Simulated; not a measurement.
Sn: response to strain

The reference is Sn in the diamond structure (space group Fd-3m, No. 227; relaxed with 0.1 eV smearing).

```xyz
2
Lattice="0.0000 3.2372 3.2372 3.2372 0.0000 3.2372 3.2372 3.2372 0.0000" Properties=species:S:1:pos:R:3 pbc="T T T"
Sn     0.0000     0.0000     0.0000
Sn     1.6186     1.6186     1.6186
```

Cartesian axes are those of the cell as printed.

Strains are applied to the cell and any free atomic positions relax; under biaxial strain the out-of-plane vector relaxes too.

Method: LDA, PAW, 420 eV (no spin-orbit coupling).

Candidates:
(a) biaxial strain −1.67 %, plane normal [111], relaxed out of plane
(b) biaxial strain −1.25 %, plane normal [111], relaxed out of plane
(c) biaxial strain +2.50 %, plane normal [111], relaxed out of plane
(d) biaxial strain −2.50 %, plane normal [111], relaxed out of plane
(e) biaxial strain +0.42 %, plane normal [111], relaxed out of plane

Order them by out-of-plane strain, lowest first.

(c) biaxial strain +2.50 %, plane normal [111], relaxed out of plane (-1.55 %), (e) biaxial strain +0.42 %, plane normal [111], relaxed out of plane (-0.26 %), (b) biaxial strain −1.25 %, plane normal [111], relaxed out of plane (+0.77 %), (a) biaxial strain −1.67 %, plane normal [111], relaxed out of plane (+1.03 %), (d) biaxial strain −2.50 %, plane normal [111], relaxed out of plane (+1.56 %)

No phonon test of stability was made.
